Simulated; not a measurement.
Some atoms of an NVE trajectory of BN (wurtzite; a metastable form), cell B64N64, begun in the crystal structure [in the run: it stayed crystalline; mean temperature 293 K (target 300 K); density 3.47 g/cm³]; time step 1.0 fs, velocity Verlet. The numbers are results of r2SCAN (plane waves, PAW), not measurements. On the run's last frame a denser k-mesh moved the forces by 0.033 eV/Å rms, the static pressure by -0.17 GPa and the free energy by -6 meV/atom, which is about how far such values are converged.

| atom | mass (u) | x y z (Å) | v (Å/fs) | F (eV/Å) |
|---|---|---|---|---|
| B4 | 10.810 | 0.02325 3.07457 2.23387 | 0.002883 0.002405 0.002188 | -0.3724 -0.5229 -0.3935 |
| B11 | 10.810 | 1.20847 3.79585 4.35945 | -0.007017 0.003702 0.002591 | 1.4766 0.5091 -1.6970 |
| N21 | 14.007 | -0.02275 5.97009 1.63158 | 0.003938 -0.003470 -0.001570 | 1.0253 0.8039 0.1346 |
| N22 | 14.007 | 1.20666 5.28629 3.69724 | -0.003440 -0.003298 0.001747 | 1.8857 -0.2862 2.7997 |
| N24 | 14.007 | -0.03545 7.49911 3.75079 | -0.002360 -0.002944 -0.006419 | 1.6171 -0.8870 -0.2302 |
| B33 | 10.810 | 2.57607 1.62360 0.14298 | -0.006670 0.004916 0.005955 | 0.1313 -0.9413 -0.2678 |
| B34 | 10.810 | 3.90511 0.87691 2.19139 | -0.000527 -0.013105 0.001574 | -1.4932 -0.3116 0.7805 |
| N93 | 14.007 | 5.06301 6.05377 5.91047 | 0.004629 0.000494 0.004698 | 0.8144 -2.1286 0.2360 |

Task: Give their positions one step later.

Result: x' = x + vΔt + FΔt²/(2m), with 1 eV/(Å·u) = 0.0096485 Å/fs².
```json
[
 {"atom": "B4", "x' y' z' (Å)": "0.02596 3.07674 2.23588"},
 {"atom": "B11", "x' y' z' (Å)": "1.20211 3.79978 4.36129"},
 {"atom": "N21", "x' y' z' (Å)": "-0.01846 5.96690 1.63005"},
 {"atom": "N22", "x' y' z' (Å)": "1.20387 5.28289 3.69995"},
 {"atom": "N24", "x' y' z' (Å)": "-0.03725 7.49587 3.74430"},
 {"atom": "B33", "x' y' z' (Å)": "2.56946 1.62809 0.14881"},
 {"atom": "B34", "x' y' z' (Å)": "3.90391 0.86366 2.19331"},
 {"atom": "N93", "x' y' z' (Å)": "5.06792 6.05353 5.91525"}
]
```
